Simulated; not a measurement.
**Response to strain in MgS**

Take MgS in the rock salt structure (space group Fm-3m, No. 225; a = 5.1292 Å) as the base. Axes: x, y, z lie along the cube axes.

Strains are applied to the cell and any free atomic positions relax; under biaxial strain the out-of-plane vector relaxes too.

Calculations: DFT with LDA, PAW potentials and a 420 eV plane-wave cutoff, no spin-orbit coupling.

Candidates:
(a) biaxial strain −1.25 %, plane normal [111], relaxed out of plane
(b) biaxial strain +1.67 %, plane normal [111], relaxed out of plane
(c) biaxial strain −0.83 %, plane normal [111], relaxed out of plane
(d) biaxial strain +0.42 %, plane normal [111], relaxed out of plane

Notes on the quantities. energy relative to the base: free energy F.

Problem. Order them by energy relative to the base, highest first.

Solution. (b) biaxial strain +1.67 %, plane normal [111], relaxed out of plane (+5.1 meV/atom), (a) biaxial strain −1.25 %, plane normal [111], relaxed out of plane (+3.0 meV/atom), (c) biaxial strain −0.83 %, plane normal [111], relaxed out of plane (+1.3 meV/atom), (d) biaxial strain +0.42 %, plane normal [111], relaxed out of plane (+0.3 meV/atom)

No phonon test of stability was made.
